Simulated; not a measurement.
The reference is MgSe in the rock salt structure (space group Fm-3m, No. 225; a = 5.3913 Å). Axes: x, y, z lie along the cube axes.

Calculations: LDA (plane waves to 420 eV, PAW, no spin-orbit coupling).

Before the change:

```
Quantity                             Value
---------------------  -------------------
Valence-band top at Γ  0.00, 0.00, 0.00 eV
Band gap                           1.72 eV
Smallest direct gap                2.60 eV
```

It is then changed as follows: uniaxial strain ε_zz = −1.00 %, all other strain components held at zero; the atoms relax in the strained cell.

Question: Predict the new valence-band top at Γ.

Answer: The valence-band top at Γ (three highest levels, from the VBM) becomes 0.00, 0.00, -0.05 eV (base: 0.00, 0.00, 0.00 eV).

Question: What does the calculation give for the band gap after the change?

Answer: The band gap shrinks by 0.033 eV (1.72 eV → 1.68 eV).

Question: What happens to the stress?

Answer: The stress (xx, yy, zz, yz, xz, xy; compression positive) amounts to (0.37, 0.37, 1.44, 0.00, 0.00, 0.00) GPa.

Question: What happens to the energy relative to the base?

Answer: The energy grows by 0.9 meV/atom.

Question: What happens to the smallest direct gap?

Answer: The smallest direct gap rises by 0.05 eV, from 2.60 eV to 2.65 eV.

Whether these cells are dynamically stable was not tested.

The program is a code for electronic structure.
